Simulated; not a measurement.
The reference is MgSe in the rock salt structure (space group Fm-3m, No. 225; a = 5.508 Å). Axes: x, y, z lie along the cube axes.

Calculations: PBE (PAW, without spin-orbit coupling).

Before the change:

```
Item                                 Value
---------------------  -------------------
Band gap                           1.77 eV
Valence-band top at Γ  0.00, 0.00, 0.00 eV
```

The change: biaxial strain +2.50 %, plane normal [001], relaxed out of plane (Cartesian); in-plane vectors clamped, the third vector and the atoms free.

Problem. Predict the new band gap, out-of-plane strain, energy relative to the base and valence-band top at Γ.

Solution. The band gap decreases by 0.21 eV to 1.56 eV; the out-of-plane strain is -1.41 %; the energy goes up by 9.4 meV/atom; the valence-band top at Γ (three highest levels, from the VBM) changes from 0.00, 0.00, 0.00 eV to 0.00, 0.00, -0.20 eV.

Whether these cells are dynamically stable was not tested.
